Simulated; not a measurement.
A structure of (MgO)2/(ScN)10 rock salt (110) superlattice on ScN off equilibrium:

```
CELL_PARAMETERS angstrom
      3.19008     0.00000     0.00000
      0.00000     4.51134     0.00000
      0.00000     0.00000    18.81656
ATOMIC_POSITIONS crystal
  Mg 0.00000 0.00000 0.00000
  O  0.00000 0.50000 0.00000
  Mg 0.50000 0.50000 0.07616
  O  0.50000 0.00000 0.07616
  Sc 0.00000 0.00000 0.15662
  N  0.00000 0.50000 0.15662
  Sc 0.50000 0.50000 0.24139
  N  0.50000 0.00000 0.24139
  Sc 0.00000 0.00000 0.32616
  N  0.00000 0.50000 0.32616
  Sc 0.50000 0.50000 0.41093
  N  0.50000 0.00000 0.41093
  Sc 0.00000 0.00000 0.49570
  N  0.00000 0.50000 0.49570
  Sc 0.50000 0.50000 0.58046
  N  0.50000 0.00000 0.58046
  Sc 0.00000 0.00000 0.66523
  N  0.00000 0.50000 0.66523
  Sc 0.50000 0.50000 0.75000
  N  0.50000 0.00000 0.75000
  Sc 0.00000 0.00000 0.83477
  N  0.00000 0.50000 0.83477
  Sc 0.50000 0.50000 0.91954
  N  0.50000 0.00000 0.91954
```

Computed with PBE (plane waves to 420 eV, PAW). Scalar-relativistic, without spin–orbit coupling. Its k-point mesh 10×7×2, Fermi–Dirac width 0.01 eV.

### Question
What forces act on the atoms (eV/Å, in the order given), and what is the pressure?

### Answer
| atom | Fx | Fy | Fz |
|---|---|---|---|
| Mg1 | 0.000 | 0.000 | -0.913 |
| O2 | 0.000 | 0.000 | -0.003 |
| Mg3 | 0.000 | 0.000 | 0.913 |
| O4 | 0.000 | 0.000 | 0.003 |
| Sc5 | 0.000 | 0.000 | 1.013 |
| N6 | 0.000 | 0.000 | 0.302 |
| Sc7 | 0.000 | 0.000 | -0.425 |
| N8 | 0.000 | 0.000 | -0.342 |
| Sc9 | 0.000 | 0.000 | 0.106 |
| N10 | 0.000 | 0.000 | 0.123 |
| Sc11 | 0.000 | 0.000 | -0.035 |
| N12 | 0.000 | 0.000 | -0.061 |
| Sc13 | 0.000 | 0.000 | 0.031 |
| N14 | 0.000 | 0.000 | 0.036 |
| Sc15 | 0.000 | 0.000 | -0.031 |
| N16 | 0.000 | 0.000 | -0.036 |
| Sc17 | 0.000 | 0.000 | 0.035 |
| N18 | 0.000 | 0.000 | 0.061 |
| Sc19 | 0.000 | 0.000 | -0.106 |
| N20 | 0.000 | 0.000 | -0.123 |
| Sc21 | 0.000 | 0.000 | 0.425 |
| N22 | 0.000 | 0.000 | 0.342 |
| Sc23 | 0.000 | 0.000 | -1.013 |
| N24 | 0.000 | 0.000 | -0.302 |

Pressure: -0.86 GPa.
